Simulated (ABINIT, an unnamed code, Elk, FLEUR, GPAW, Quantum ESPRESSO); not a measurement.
## Be2C (Fm-3m, 3 atoms in the cell) computed with different codes at matched settings

Self-consistent single point.

```yaml
crystal:
  lattice:
    - [0.00000, 2.15685, 2.15685]
    - [2.15685, 0.00000, 2.15685]
    - [2.15685, 2.15685, 0.00000]
  atoms:
    - { symbol: Be, position: [0.75000, 0.75000, 0.75000] }
    - { symbol: Be, position: [0.25000, 0.25000, 0.25000] }
    - { symbol: C, position: [0.00000, 0.00000, 0.00000] }
```

Shared settings, as the unnamed code writes them: kpoints.mp_grid.grid = 4 4 4; scf.occupations.method = fermi_dirac; scf.occupations.width = 0.0007 Ry. Potentials and cutoffs stand in the table.

```tsv
code	model	gap on the mesh (eV)	cutoff
Quantum ESPRESSO	PBE, GBRV 1.5 ultrasoft (PBE) pseudopotentials	1.151	40 Ry
ABINIT	PBE, norm-conserving pseudopotentials (PseudoDojo nc-sr-05 PBE standard)	1.154	44 Ha
unnamed code	PBE, default PAW files	1.149	30.9 Ry
FLEUR	PBE, all-electron FLAPW (FLEUR), scalar-relativistic valence	1.164	Kmax 3.6 1/bohr
GPAW	PBE, GPAW PAW datasets PBE (gpaw-data 1.0.1)	1.139	900 eV
Elk	PBE, all-electron FP-LAPW, Elk's shipped species files, APW+lo basis with extra local orbitals	1.149	rgkmax 8
```

Gaps are read on the mesh.

The spread over the programs that give each value: gap on the mesh within 0.025 eV.

FLEUR and Elk treat all electrons, but the usual bases taken here (sphere radii, linearisation, local orbitals, empty states) were not tested for convergence, so the values are no reference for the others. 

On the base mesh (7 7 7) the same programs gave: the unnamed code pressure 1.82 GPa, gap on the mesh 1.413 eV; Quantum ESPRESSO pressure 2.04 GPa, gap on the mesh 1.416 eV; ABINIT pressure 3.00 GPa, gap on the mesh 1.419 eV; GPAW gap on the mesh 1.403 eV; Elk gap on the mesh 1.413 eV; FLEUR gap on the mesh 1.429 eV.

The values differ from the base mesh's, so the mesh still matters here: the table compares the programs at equal settings.

The starting cell comes from a database of computed structures (which also holds hypothetical and non-ambient phases and stackings), without a prior relaxation at this level. Its lattice was rescaled by a random factor within 2.5 % of one.

Left out of this page: CP2K and SIESTA (unsound by tests on forces, stress, charge or solver warnings).

Keys are those of the unnamed code.
